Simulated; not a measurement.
Some atoms of an NVE trajectory of WSi2 (C11b type), cell Si36W18, started from the crystal, held near 4 GPa [in the run: it stayed crystalline; mean temperature 281 K (target 300 K); density 9.83 g/cm³; under uneven stress (diagonal components 0.7 GPa apart)]; time step 2.0 fs, velocity Verlet. Method: PBE (plane waves, PAW). On the run's last frame a denser k-mesh moved the forces by 0.053 eV/Å rms, the static pressure by 0.09 GPa and the free energy by 2 meV/atom, which is about how far such values are converged.

```
atom  mass (u)                  x y z (Å)                       v (Å/fs)                 F (eV/Å)
----  --------  -------------------------  -----------------------------  -----------------------
Si14    28.085   -0.02362 6.40437 2.57899   -0.002203 -0.000602 0.003542    0.6011 1.2169 -0.0196
Si15    28.085   -0.08098 6.46436 5.22174   -0.000212 -0.004147 0.003049    0.6320 0.4229 -0.6818
W17    183.840  -0.02180 6.54050 -0.07149     0.001504 0.000299 0.000195     0.6251 0.0553 0.5471
Si19    28.085    4.84638 1.71888 1.32716    0.002811 0.002587 -0.002771  -0.2623 -0.3130 -0.8099
Si20    28.085    3.16843 0.05644 2.57786   0.000709 -0.000751 -0.000472    0.4224 0.4128 -0.0526
Si25    28.085    4.77586 4.88066 1.24816  -0.002143 -0.005635 -0.002636    0.6366 0.5415 -0.1092
Si46    28.085    7.99053 4.87249 6.56529    -0.000598 0.001888 0.003515    0.5859 0.2512 -0.7806
Si52    28.085    8.05155 8.14541 6.48425    0.001599 0.004686 -0.002757    0.1195 -0.3357 0.3911
```

Give their positions one step later.

x' = x + vΔt + FΔt²/(2m), with 1 eV/(Å·u) = 0.0096485 Å/fs².
| atom | x' y' z' (Å) |
|---|---|
| Si14 | -0.02762 6.40401 2.58606 |
| Si15 | -0.08096 6.45635 5.22736 |
| W17 | -0.01873 6.54110 -0.07104 |
| Si19 | 4.85182 1.72384 1.32106 |
| Si20 | 3.17014 0.05522 2.57688 |
| Si25 | 4.77201 4.86976 1.24281 |
| Si46 | 7.98974 4.87644 6.57179 |
| Si52 | 8.05483 8.15455 6.47901 |
